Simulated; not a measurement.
**Pressure series in Fe2O3**

Take Fe2O3 in the corundum structure (space group R-3c, No. 167; ferromagnetic and low-spin, with about 0.9 μB on each Fe) as the base.

```
CELL_PARAMETERS angstrom
      2.38682     1.37803     4.43722
     -2.38682     1.37803     4.43722
      0.00000    -2.75606     4.43722
ATOMIC_POSITIONS crystal
  Fe 0.34551 0.34551 0.34551
  Fe 0.15449 0.15449 0.15449
  Fe 0.65449 0.65449 0.65449
  Fe 0.84551 0.84551 0.84551
  O  0.56312 0.93688 0.25000
  O  0.25000 0.56312 0.93688
  O  0.93688 0.25000 0.56312
  O  0.43688 0.06312 0.75000
  O  0.75000 0.43688 0.06312
  O  0.06312 0.75000 0.43688
```

Cell and atoms are relaxed at each pressure.

The values are results of Kohn–Sham DFT with the PBE functional, run with PAW and 420 eV plane waves, no spin-orbit coupling, earlier PAW set, not measurements.

```tsv
P (GPa)	V (Å³/atom)
3.00	8.657
7.00	8.534
15.00	8.313
30.00	7.968
50.00	7.603
75.00	7.241
100.00	6.948
```

Fit a third-order Birch–Murnaghan equation of state.

Least squares on P(V) = (3B₀/2)[(V₀/V)^(7/3) − (V₀/V)^(5/3)]·[1 + (3/4)(B₀′ − 4)((V₀/V)^(2/3) − 1)] gives V₀ = 8.75 Å³/atom, B₀ = 260 GPa and B₀′ = 4.4.

Load acts through the strain it causes; cell and atoms are relaxed under it. No phonon test of stability was made. Competing high-pressure phases were not computed. No Hubbard U is applied and the whole series is in the low-spin ferromagnetic state. In its common phase (hematite), real Fe2O3 is a high-spin antiferromagnetic insulator with a larger volume, so the fitted V₀ and B₀ describe the low-spin state and not hematite at ambient pressure.
